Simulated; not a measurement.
A junction of BaZrO3 and SrHfO3 (cubic perovskite type) with the (001) plane, the lattice of BaZrO3, plain interfaces has a valence offset of +0.12 eV and a conduction offset of +0.63 eV (SrHfO3 less BaZrO3; cell of 4/4 layers).

Plane-wave PAW runs of the program at 420 eV without spin–orbit coupling: superlattices relaxed at PBE give the line-up of the potential, and HSE06 the edges of the strained bulks, on coarser meshes and at the points of PBE's edges. Conduction edges are the lowest valleys, and lattices are PBE's, which mostly lie over measured ones. Materials are held in the type named, stable or not.

The perovskites are held untilted by symmetry.

The pair is picked from cases where an offset moves by 0.05 eV or more; larger jumps than 0.2 eV per 1 % of strain, or 0.6 eV, are left out as doubtful line-ups.

Q: How do they change on going to the lattice of SrHfO3, all else kept?

A: The valence offset stays within 0.05 eV, at +0.10 eV, and the conduction offset moves by +0.13 eV to +0.76 eV.
